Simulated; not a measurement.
Sc on the 1x1 (111) surface of rock-salt TiN (cut with top plane N), one in a 2x2 cell, energies for each (31.2 Å²). Energies are against an atom of hcp Sc, without zero-point or thermal terms; each row is named by its start.

Host crystal: rock-salt TiN, a metal or without a clear band gap (PBE).

Calculation: PBE (plane waves to 420 eV, PAW).

Model: 29-atom slab, 6.9 Å thick at the start under the adsorbate (thin: gaps and levels are the slab's own), 5x5x1 mesh, Fermi-Dirac 0.1 eV, dipole correction, 12 atoms held, the rest relaxed; each run with such symmetry as its start has; no spin, no spin-orbit, no U, no dispersion correction.

A negative adsorption energy means that the adsorbate is more stable on the surface than in its reference. Starts that drift may end in the same place; those straight over an N or Ti atom are held there sideways by symmetry, so that they need not be minima. Neighbours are counted by a loose distance test, which takes in Ti atoms under the N plane that are too far off to be bonded. Heights count from the host atoms within 0.3 Å of the top one.

| starting site | E_ads (eV) | height (Å) | nearest host atom (Å) | neighbours counted | change of the vacuum step (eV) | lateral drift (Å) |
|---|---|---|---|---|---|---|
| top N | 0.21 | 1.79 | N 1.79 | N + 3 Ti | -3.73 | 0.0 |
| hollow over Ti of the second plane | -2.59 | 1.17 | N 2.04 | 3 N + 7 Ti | -4.99 | 0.0 |
| hollow beside Ti | -3.20 | 1.18 | N 2.00 | 3 N + 3 Ti | -5.23 | 0.9 |
| hollow N-N-N-Ti-Ti-Ti over N at depth 2.3 Å | -3.20 | 1.18 | N 2.00 | 3 N + 3 Ti | -5.23 | 0.0 |
| between a top N and an N two planes down (1.7 Å apart sideways) | -3.20 | 1.18 | N 2.00 | 3 N + 3 Ti | -5.23 | 0.9 |
